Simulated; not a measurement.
A periodic model of liquid or glassy (it is in mid-quench) Zr$_{40}$O$_{80}$: The frame is taken from the quench, at a set temperature of 2392 K (mean kinetic temperature of the ramp that ends there 2520 K), run with the CHGNet potential and a short-range wall. O atoms were pushed apart under 1.9 Å during the dynamics, to hinder bonds among them. The volume is set by the preparation, not predicted. It is a model cell: composition and starting density were chosen by hand, and all elements were melted together. The stretch lasted under a few ps.

```
ZrO2
1.0
   11.44044     0.00000     0.00000
    0.00000    11.44044     0.00000
    0.00000     0.00000    11.44044
Zr O
40 80
Cartesian
 10.02219   1.23070   1.48545
  8.41649  10.40909   9.69324
  3.43270   7.39421   8.89358
  4.69712   1.71959   6.56544
  2.69953   1.25933   0.00316
  1.04538   0.38295   2.82550
  1.31206   2.18192   6.17022
  4.01252  10.72421   4.04731
  9.70164   4.33565   9.63866
  8.10183   7.46492   7.00440
  8.89783   7.29403  10.45956
  4.37657   2.72591   3.37189
  0.09843  10.08417  11.19154
  7.61302   8.10571   3.86575
  7.31606   3.98475   1.11397
  5.10845   7.08570   6.10345
  9.63613   9.80169   2.57252
  2.73744   8.69297   0.42830
  6.34689   5.19210   8.54202
  2.53983  10.78585   7.74248
  5.57666  10.52848   9.42702
  8.73865   1.92453   7.48519
  6.44142  11.21825   1.21996
  0.00859   1.07788   9.10944
  1.85212   9.26578   5.09706
  9.27737   5.73042   1.93530
 10.28459  10.96784   5.76056
  2.04713   5.29173   6.33916
  0.35822   7.11053   2.51088
  0.88158   3.87415   2.85181
  3.05178   6.33965   3.36014
  6.01199   7.78761   0.93511
  2.98218   3.55554   8.95143
  6.13871   2.17859  10.04952
  7.07985   4.07542   4.72715
  0.91426   6.23952  10.76511
  3.74842   4.96316   0.63211
 10.03653   4.77165   5.31478
 11.01032   8.22801   8.13683
  7.18979  10.33253   5.94260
  1.85971   4.30473  10.97218
  4.56059   6.37977   1.69126
  3.47876   6.01871   7.18283
  5.46094   2.72608   5.07565
  8.39475   0.14878   2.31458
  7.03277  10.41238   8.05194
  0.88065   0.15382   5.56892
  5.88530   4.06788  11.37596
  0.41743   8.03405   0.37311
  7.07986   6.23289   2.26875
 10.33604   6.58018   6.57641
  4.11633   8.92479  10.00774
 10.40187   0.21058  10.80817
  8.28126   6.17286   5.11152
  3.09443  10.44178   5.84856
 10.39321   0.03309   3.36768
  4.63490   9.19749   1.21527
  3.20266   6.63433  11.02947
  4.19294   0.19119  10.51067
  6.95023   6.74843  10.66377
  3.24573   4.03069   2.45143
 10.66310   6.13557   9.68409
  6.84464   1.37034   7.96030
  2.17734  10.34346   3.16826
  8.98576   9.13533   0.86257
  8.64070   9.56917   4.54929
  3.13501   1.10139   2.28185
  1.43521   2.38002   4.07198
  3.15083   3.51822   6.32038
  8.68497   5.43209  11.40436
  0.12550   3.81372   6.28841
  4.38770   5.50148   9.24431
  6.70133   8.38320   5.91929
  1.17651   4.37093   8.28461
 11.09052   5.56772   3.77208
  9.63873  11.42941   8.49515
  2.02783  10.50414   0.52655
  2.36848   8.13976   2.38657
 10.87340   2.73795   2.62937
  0.51374   1.48406   0.90983
  6.02458  10.79183   4.61412
  9.30795   7.22031   3.22079
  9.50195   3.84881   7.82040
  8.12115   8.23682   8.90621
 11.06860   1.36571   7.03013
  8.71411   4.31759   3.24515
  1.62714   7.11756   5.11585
  8.74582   2.59424   0.95777
  7.01036   0.10889  10.59911
  7.71967   3.67616   9.75742
 10.18542   2.39470   9.56609
  5.12382   6.04393   4.18238
  3.80160   8.46879   4.62990
  2.78479   8.83120   7.61187
  8.50046   0.55231   5.78799
  1.97542   5.61228   1.54526
  8.23970   5.87482   8.55120
  6.09975   3.60139   2.78573
  1.49867  10.95754   9.53662
  6.67443   1.95313   0.59988
  1.85223   4.66007   4.45725
  4.90779   3.27111   8.45891
 10.22004   9.09354   9.74063
  1.41725   8.10793   9.86223
  2.76448   1.54470   7.84751
  4.14546   2.55807  10.52752
 11.31344  10.29401   1.54763
  6.53591   9.44008  10.74856
  4.66368  11.07828   7.85113
 11.18149   5.46799   1.17673
 11.40983   9.66793   6.76996
  8.52752   2.85599   5.26786
  6.78377   9.05417   2.40535
  0.30478   8.66290   3.71933
  5.97914   5.04767   6.46452
  1.74399   2.07457   9.93153
  9.11812   9.18068   6.90827
  5.93176   7.13778   7.94345
  3.55191   1.17264   4.91891
  5.60673   0.78555   2.60714
```

Method: PBE, scalar-relativistic without spin-orbit coupling (plane waves to 420 eV, PAW). Sampling: the zone centre alone; Fermi-Dirac width 0.1 eV; no spin polarisation.

**Question.** What static pressure (without the ions' kinetic part) does the frame have on this sampling and cutoff?

**Answer.** 2.59 GPa

**Question.** Predict the force on each atom.

**Answer.** 
```json
[
 {"atom": "Zr1", "Fx": "-2.77", "Fy": "2.89", "Fz": "-1.02"},
 {"atom": "Zr2", "Fx": "1.30", "Fy": "-1.40", "Fz": "-1.02"},
 {"atom": "Zr3", "Fx": "1.11", "Fy": "-0.14", "Fz": "3.69"},
 {"atom": "Zr4", "Fx": "-1.43", "Fy": "1.40", "Fz": "2.86"},
 {"atom": "Zr5", "Fx": "1.18", "Fy": "-0.97", "Fz": "-0.42"},
 {"atom": "Zr6", "Fx": "0.97", "Fy": "2.75", "Fz": "-0.14"},
 {"atom": "Zr7", "Fx": "1.25", "Fy": "0.72", "Fz": "-2.60"},
 {"atom": "Zr8", "Fx": "2.40", "Fy": "2.25", "Fz": "-2.12"},
 {"atom": "Zr9", "Fx": "-2.60", "Fy": "-1.55", "Fz": "-0.62"},
 {"atom": "Zr10", "Fx": "3.31", "Fy": "-3.41", "Fz": "2.56"},
 {"atom": "Zr11", "Fx": "-3.59", "Fy": "-0.18", "Fz": "-0.46"},
 {"atom": "Zr12", "Fx": "0.07", "Fy": "-4.15", "Fz": "-1.23"},
 {"atom": "Zr13", "Fx": "1.49", "Fy": "-1.10", "Fz": "-3.93"},
 {"atom": "Zr14", "Fx": "-1.99", "Fy": "-6.35", "Fz": "-1.03"},
 {"atom": "Zr15", "Fx": "-1.66", "Fy": "-2.55", "Fz": "0.10"},
 {"atom": "Zr16", "Fx": "-2.45", "Fy": "-3.44", "Fz": "-2.43"},
 {"atom": "Zr17", "Fx": "-0.92", "Fy": "-0.33", "Fz": "-0.13"},
 {"atom": "Zr18", "Fx": "3.02", "Fy": "-0.28", "Fz": "0.30"},
 {"atom": "Zr19", "Fx": "-1.87", "Fy": "-1.32", "Fz": "1.53"},
 {"atom": "Zr20", "Fx": "1.67", "Fy": "1.07", "Fz": "2.63"},
 {"atom": "Zr21", "Fx": "-3.80", "Fy": "-1.76", "Fz": "3.12"},
 {"atom": "Zr22", "Fx": "0.66", "Fy": "0.30", "Fz": "-0.34"},
 {"atom": "Zr23", "Fx": "1.01", "Fy": "1.90", "Fz": "1.24"},
 {"atom": "Zr24", "Fx": "0.46", "Fy": "0.09", "Fz": "0.91"},
 {"atom": "Zr25", "Fx": "-4.15", "Fy": "-5.94", "Fz": "-1.73"},
 {"atom": "Zr26", "Fx": "-1.01", "Fy": "-1.30", "Fz": "2.81"},
 {"atom": "Zr27", "Fx": "0.23", "Fy": "1.16", "Fz": "-0.24"},
 {"atom": "Zr28", "Fx": "-5.35", "Fy": "-2.84", "Fz": "-1.28"},
 {"atom": "Zr29", "Fx": "1.98", "Fy": "1.98", "Fz": "0.33"},
 {"atom": "Zr30", "Fx": "1.51", "Fy": "1.27", "Fz": "-1.04"},
 {"atom": "Zr31", "Fx": "3.39", "Fy": "0.72", "Fz": "0.66"},
 {"atom": "Zr32", "Fx": "0.88", "Fy": "-1.81", "Fz": "-1.37"},
 {"atom": "Zr33", "Fx": "-0.98", "Fy": "-0.24", "Fz": "1.92"},
 {"atom": "Zr34", "Fx": "-0.04", "Fy": "1.82", "Fz": "1.95"},
 {"atom": "Zr35", "Fx": "-0.95", "Fy": "1.61", "Fz": "-1.69"},
 {"atom": "Zr36", "Fx": "2.45", "Fy": "-2.32", "Fz": "2.60"},
 {"atom": "Zr37", "Fx": "0.40", "Fy": "-1.79", "Fz": "-3.07"},
 {"atom": "Zr38", "Fx": "-0.32", "Fy": "1.33", "Fz": "1.45"},
 {"atom": "Zr39", "Fx": "-0.44", "Fy": "-0.47", "Fz": "-2.40"},
 {"atom": "Zr40", "Fx": "2.54", "Fy": "3.22", "Fz": "3.81"},
 {"atom": "O41", "Fx": "1.23", "Fy": "1.56", "Fz": "-0.75"},
 {"atom": "O42", "Fx": "0.04", "Fy": "0.87", "Fz": "0.09"},
 {"atom": "O43", "Fx": "3.09", "Fy": "4.13", "Fz": "0.08"},
 {"atom": "O44", "Fx": "1.88", "Fy": "0.70", "Fz": "1.07"},
 {"atom": "O45", "Fx": "-1.19", "Fy": "-2.19", "Fz": "-2.45"},
 {"atom": "O46", "Fx": "1.53", "Fy": "-0.89", "Fz": "0.06"},
 {"atom": "O47", "Fx": "0.06", "Fy": "-1.18", "Fz": "-1.74"},
 {"atom": "O48", "Fx": "-2.82", "Fy": "1.94", "Fz": "-0.83"},
 {"atom": "O49", "Fx": "-0.56", "Fy": "-1.47", "Fz": "3.21"},
 {"atom": "O50", "Fx": "1.38", "Fy": "1.40", "Fz": "-1.61"},
 {"atom": "O51", "Fx": "0.26", "Fy": "1.12", "Fz": "1.84"},
 {"atom": "O52", "Fx": "-0.25", "Fy": "-0.59", "Fz": "-1.05"},
 {"atom": "O53", "Fx": "-1.40", "Fy": "-0.55", "Fz": "0.60"},
 {"atom": "O54", "Fx": "-1.52", "Fy": "-0.78", "Fz": "1.57"},
 {"atom": "O55", "Fx": "2.19", "Fy": "2.32", "Fz": "-0.41"},
 {"atom": "O56", "Fx": "2.62", "Fy": "1.15", "Fz": "3.10"},
 {"atom": "O57", "Fx": "-1.23", "Fy": "0.60", "Fz": "0.07"},
 {"atom": "O58", "Fx": "-2.22", "Fy": "2.09", "Fz": "-1.05"},
 {"atom": "O59", "Fx": "1.06", "Fy": "-0.30", "Fz": "0.49"},
 {"atom": "O60", "Fx": "-0.94", "Fy": "1.79", "Fz": "1.64"},
 {"atom": "O61", "Fx": "0.73", "Fy": "-0.40", "Fz": "-0.04"},
 {"atom": "O62", "Fx": "0.15", "Fy": "2.19", "Fz": "-0.25"},
 {"atom": "O63", "Fx": "0.02", "Fy": "2.04", "Fz": "-0.13"},
 {"atom": "O64", "Fx": "1.33", "Fy": "-0.82", "Fz": "2.78"},
 {"atom": "O65", "Fx": "0.41", "Fy": "-1.16", "Fz": "-2.30"},
 {"atom": "O66", "Fx": "1.46", "Fy": "1.38", "Fz": "-0.49"},
 {"atom": "O67", "Fx": "-0.98", "Fy": "0.94", "Fz": "-0.90"},
 {"atom": "O68", "Fx": "-0.24", "Fy": "-2.35", "Fz": "0.25"},
 {"atom": "O69", "Fx": "-0.63", "Fy": "-0.83", "Fz": "0.90"},
 {"atom": "O70", "Fx": "1.88", "Fy": "-0.90", "Fz": "1.16"},
 {"atom": "O71", "Fx": "-0.25", "Fy": "0.31", "Fz": "-2.61"},
 {"atom": "O72", "Fx": "-0.28", "Fy": "-0.18", "Fz": "1.03"},
 {"atom": "O73", "Fx": "-1.11", "Fy": "-0.42", "Fz": "-2.55"},
 {"atom": "O74", "Fx": "2.23", "Fy": "1.68", "Fz": "-0.08"},
 {"atom": "O75", "Fx": "-0.06", "Fy": "-0.89", "Fz": "-0.82"},
 {"atom": "O76", "Fx": "-0.98", "Fy": "1.07", "Fz": "-1.71"},
 {"atom": "O77", "Fx": "0.25", "Fy": "0.71", "Fz": "-0.61"},
 {"atom": "O78", "Fx": "-0.59", "Fy": "-3.09", "Fz": "-0.32"},
 {"atom": "O79", "Fx": "-1.81", "Fy": "-0.81", "Fz": "0.55"},
 {"atom": "O80", "Fx": "3.23", "Fy": "-1.41", "Fz": "0.84"},
 {"atom": "O81", "Fx": "-2.53", "Fy": "0.00", "Fz": "-0.33"},
 {"atom": "O82", "Fx": "1.83", "Fy": "3.48", "Fz": "-1.74"},
 {"atom": "O83", "Fx": "-1.03", "Fy": "-0.85", "Fz": "-3.41"},
 {"atom": "O84", "Fx": "1.17", "Fy": "1.17", "Fz": "0.98"},
 {"atom": "O85", "Fx": "-1.56", "Fy": "-0.10", "Fz": "1.40"},
 {"atom": "O86", "Fx": "-0.20", "Fy": "0.71", "Fz": "-0.28"},
 {"atom": "O87", "Fx": "1.54", "Fy": "-0.53", "Fz": "0.07"},
 {"atom": "O88", "Fx": "2.58", "Fy": "0.62", "Fz": "-0.15"},
 {"atom": "O89", "Fx": "1.09", "Fy": "3.15", "Fz": "-1.50"},
 {"atom": "O90", "Fx": "-1.54", "Fy": "-1.39", "Fz": "-0.83"},
 {"atom": "O91", "Fx": "-0.29", "Fy": "0.77", "Fz": "0.78"},
 {"atom": "O92", "Fx": "-1.73", "Fy": "1.02", "Fz": "2.18"},
 {"atom": "O93", "Fx": "0.64", "Fy": "0.43", "Fz": "0.12"},
 {"atom": "O94", "Fx": "-0.66", "Fy": "-1.34", "Fz": "-0.89"},
 {"atom": "O95", "Fx": "0.90", "Fy": "-1.40", "Fz": "1.41"},
 {"atom": "O96", "Fx": "-1.42", "Fy": "2.58", "Fz": "2.95"},
 {"atom": "O97", "Fx": "0.88", "Fy": "0.77", "Fz": "-0.35"},
 {"atom": "O98", "Fx": "0.02", "Fy": "0.19", "Fz": "1.19"},
 {"atom": "O99", "Fx": "-1.90", "Fy": "-0.29", "Fz": "-1.26"},
 {"atom": "O100", "Fx": "-1.66", "Fy": "-1.81", "Fz": "-0.70"},
 {"atom": "O101", "Fx": "1.96", "Fy": "2.49", "Fz": "-1.19"},
 {"atom": "O102", "Fx": "2.90", "Fy": "-1.44", "Fz": "-2.39"},
 {"atom": "O103", "Fx": "0.52", "Fy": "-0.35", "Fz": "0.31"},
 {"atom": "O104", "Fx": "0.34", "Fy": "-1.44", "Fz": "-3.25"},
 {"atom": "O105", "Fx": "-0.54", "Fy": "-1.00", "Fz": "-2.41"},
 {"atom": "O106", "Fx": "-2.07", "Fy": "0.91", "Fz": "2.20"},
 {"atom": "O107", "Fx": "-0.73", "Fy": "1.36", "Fz": "3.86"},
 {"atom": "O108", "Fx": "1.47", "Fy": "-2.73", "Fz": "2.54"},
 {"atom": "O109", "Fx": "-3.42", "Fy": "1.66", "Fz": "-4.15"},
 {"atom": "O110", "Fx": "-1.63", "Fy": "1.01", "Fz": "-0.87"},
 {"atom": "O111", "Fx": "2.91", "Fy": "-1.97", "Fz": "1.39"},
 {"atom": "O112", "Fx": "0.03", "Fy": "2.34", "Fz": "2.30"},
 {"atom": "O113", "Fx": "0.56", "Fy": "0.74", "Fz": "-0.05"},
 {"atom": "O114", "Fx": "-2.72", "Fy": "1.28", "Fz": "-0.02"},
 {"atom": "O115", "Fx": "1.51", "Fy": "0.59", "Fz": "0.18"},
 {"atom": "O116", "Fx": "-1.74", "Fy": "-0.25", "Fz": "-0.27"},
 {"atom": "O117", "Fx": "0.33", "Fy": "0.13", "Fz": "-0.51"},
 {"atom": "O118", "Fx": "-0.59", "Fy": "0.97", "Fz": "-0.68"},
 {"atom": "O119", "Fx": "1.35", "Fy": "-0.46", "Fz": "0.29"},
 {"atom": "O120", "Fx": "-1.57", "Fy": "-0.68", "Fz": "0.27"}
]
```
(forces in eV/Å)
